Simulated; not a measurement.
The parent structure is KNbO$_{3}$ in the cubic perovskite structure (space group Pm-3m, No. 221).

```xyz
5
Lattice="3.9962 0.0000 0.0000 0.0000 3.9962 0.0000 0.0000 0.0000 3.9962" Properties=species:S:1:pos:R:3 pbc="T T T"
K      0.0000     0.0000     0.0000
Nb     1.9981     1.9981     1.9981
O      0.0000     1.9981     1.9981
O      1.9981     1.9981     0.0000
O      1.9981     0.0000     1.9981
```

Cartesian axes are those of the cell as printed.

Method: DFT with r2SCAN, PAW potentials and a 500 eV plane-wave cutoff, spin-orbit coupling left out.

Base values:

| Item | Value |
|---|---|
| Smallest direct gap | 2.63 eV |

Modification: tensile biaxial strain of 4.30 % in the plane normal to [110], as in epitaxy on a mismatched substrate; the out-of-plane cell vector and the atoms relax.

### Question
What does the calculation give for the ratio −ε⊥/ε∥ after the change?

### Answer
The ratio −ε⊥/ε∥ amounts to 0.61.

### Question
How does this affect the energy relative to the base?

### Answer
The energy goes up by 52 meV/atom.

### Question
What does the calculation give for the smallest direct gap after the change?

### Answer
The smallest direct gap drops by 0.40 eV, from 2.63 eV to 2.23 eV.

### Question
What happens to the in-plane stress?

### Answer
The mean in-plane stress (compression positive) amounts to -14.3 GPa.

Stability against distortions was not tested. Many cubic perovskites are stable only at high temperature; tilts and polar distortions were not tested. This is not the structure that KNbO3 has at room temperature and ambient pressure.
